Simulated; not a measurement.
```
CELL_PARAMETERS angstrom
     -5.96313     5.97617     5.95941
      5.95404    -5.97524     5.94939
      5.96259     5.97470    -5.95848
ATOMIC_POSITIONS crystal
  Cd 0.99833 0.24129 0.74188
  In 0.01209 0.49857 0.51247
  Cd 0.00057 0.75417 0.25023
  Cd 0.23960 0.99252 0.74764
  Cd 0.99336 0.00084 0.99184
  In 0.25493 0.26790 0.50514
  In 0.26062 0.50221 0.25521
  Cd 0.49690 0.74381 0.75031
  In 0.25229 0.75859 0.99770
  In 0.49602 0.99544 0.49291
  In 0.49381 0.24644 0.25106
  Cd 0.74276 0.50058 0.75132
  Cd 0.50022 0.50266 0.99366
  In 0.75530 0.76789 0.50787
  Cd 0.75276 0.00614 0.24760
  In 0.74587 0.22748 0.99849
  S  0.24642 0.50595 0.00465
  P  0.25156 0.75212 0.74953
  S  0.25352 0.00677 0.49962
  S  0.50872 0.25448 0.00875
  P  0.24693 0.24796 0.24528
  P  0.50187 0.49972 0.75147
  P  0.49857 0.75244 0.50183
  P  0.74590 0.98671 0.99599
  P  0.50233 0.00261 0.25160
  S  0.74311 0.24600 0.75293
  S  0.75257 0.50186 0.49329
  S  0.00230 0.74455 0.99988
  S  0.75094 0.74679 0.25295
  P  0.00239 0.00251 0.75124
  P  0.99830 0.24648 0.49841
  S  0.99914 0.49651 0.24723
```

The mixing enthalpy is taken against the end members in the zinc blende type (which need not be the stable form of CdS), relaxed in the same cell and mesh.

Method: PBE (plane waves to 420 eV, PAW). No spin–orbit coupling; PBE gaps are too small against experiment. Its k-point mesh 3×3×3, Fermi–Dirac width 0.01 eV.

Question: Give the composition and order of this alloy cell, and its volume, bond lengths, mixing enthalpy and gap.

Answer: A 32-atom cell of (In,Cd)(P,S) started in the zinc blende structure, site fractions In 0.500, Cd 0.500, P 0.500, S 0.500, short-range order -0.12 among the nearest mixed sites of the first mixed sublattice (0 is random, a negative value favours unlike neighbours), space group P1 at the end.
* **volume per atom**: 26.50 Å³
* **Cd–S bonds (within 1.22 times the sum of covalent radii)**: 2.648 Å on average, from 2.561 to 2.727 (16)
* **Cd–P bonds (within 1.22 times the sum of covalent radii)**: 2.537 Å on average, from 2.487 to 2.604 (16)
* **In–S bonds (within 1.22 times the sum of covalent radii)**: 2.615 Å on average, from 2.547 to 2.692 (16)
* **In–P bonds (within 1.22 times the sum of covalent radii)**: 2.538 Å on average, from 2.477 to 2.594 (16)
* **mixing enthalpy per site of the first mixed sublattice**: 131 meV
* **departure of the mean lattice parameter from Vegard's line**: +0.4 %
* **PBE gap over the mesh and listed points off it**: 0.12 eV
* **gap bowing from this cell (PBE)**: 2.5 eV
